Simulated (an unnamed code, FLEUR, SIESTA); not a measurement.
## Code comparison for CaZrN2 (R-3m, 4 atoms in the cell)

Self-consistent single point.

```xyz
4
Lattice="1.6675 0.9627 5.6420 -1.6675 0.9627 5.6420 0.0000 -1.9255 5.6420" Properties=species:S:1:pos:R:3 pbc="T T T"
Ca     0.0000     0.0000     0.0000
Zr     0.0000     0.0000     8.4630
N      0.0000     0.0000     4.0304
N      0.0000     0.0000    12.8956
```

Shared settings, as the unnamed code writes them: kpoints.mp_grid.grid = 8 8 8; magnetization.spin_orbit = true; scf.occupations.method = fermi_dirac; scf.occupations.width = 0.0037 Ry. Potentials and cutoffs stand in the table.

| code | model | pressure (GPa) | gap on the mesh (eV) | cutoff |
|---|---|---|---|---|
| FLEUR | PBEsol, all-electron FLAPW (FLEUR), scalar-relativistic valence with spin-orbit coupling in second variation | – | 0.433 | Kmax 4.2 1/bohr |
| unnamed code | PBEsol with spin-orbit coupling, PAW files made with PBE | -7.42 | – | default |
| SIESTA | GGA PBEsol with spin-orbit coupling, numerical atomic orbitals DZP, PseudoDojo PBEsol fully relativistic norm-conserving potentials (rewritten from UPF to PSML) | – | 0.976 | grid 300 Ry |

A dash marks a value that a program does not give, or that is left out as unsure.

No gap is tabulated for the unnamed code: it is not read from that output, or partly filled or unconverged empty levels leave it unsure.

Gaps are read on the mesh.

The spread over the programs that give each value: gap on the mesh within 0.543 eV.

SIESTA uses small atom-centred bases, whose incompleteness enters pressures, forces and empty levels differently from a plane-wave cutoff. FLEUR treats all electrons, but the usual bases taken here (sphere radii, linearisation, local orbitals, empty states) were not tested for convergence, so the values are no reference for the others.

The starting cell comes from a database of computed structures (which also holds hypothetical and non-ambient phases and stackings), without a prior relaxation at this level. Its lattice was rescaled by a random factor within 2.5 % of one.

Keys are those of the unnamed code.
